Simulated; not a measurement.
Results of r²SCAN (unnamed code hard PAW) for rutile NiF2.

Settings: plane-wave cutoff 1050 eV, 8×8×12 k mesh (along the axes of the cell as run), Fermi–Dirac smearing 0.05 eV, magnetic order afm, spin-polarised with opposed moments.

Computed at the level's own relaxed cell.

### Question
What does this level give for the volume per atom, lattice constant a, lattice parameter c and band gap?

### Answer

- volume per atom = 11.02 Å³/atom
- lattice constant a = 4.648 Å
- lattice parameter c = 3.061 Å
- band gap = 3.10 eV (on the SCF k mesh)

Note: the magnetic order was assumed, not searched for or taken from measurement.

Static lattice: no zero-point or thermal effects.

The result took around 28 core-minutes (rough).
